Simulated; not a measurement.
The parent structure is GaAs in the zinc blende structure (space group F-43m, No. 216; a = 5.746 Å). Axes: x, y, z lie along the cube axes.

The values are results of PBE, PAW, 420 eV (no spin-orbit coupling), not measurements.

Before the change:

| Quantity | Value |
|---|---|
| Band gap | 0.16 eV |

Now apply this change: compressive biaxial strain of 1.25 % in the plane normal to [111], as in epitaxy on a mismatched substrate; the out-of-plane cell vector and the atoms relax.

### Question
How does this affect the band gap?

### Answer
The band gap grows by 0.10 eV, from 0.16 eV to 0.26 eV.

### Question
How does this affect the energy relative to the base?

### Answer
The energy grows by 3.4 meV/atom.

### Question
What happens to the out-of-plane strain?

### Answer
The out-of-plane strain amounts to +0.52 %.

### Question
How does this affect the in-plane stress?

### Answer
The mean in-plane stress (compression positive) amounts to +1.9 GPa.

No phonon test of stability was made. The zero or small gap of GaAs can change with the level of theory.
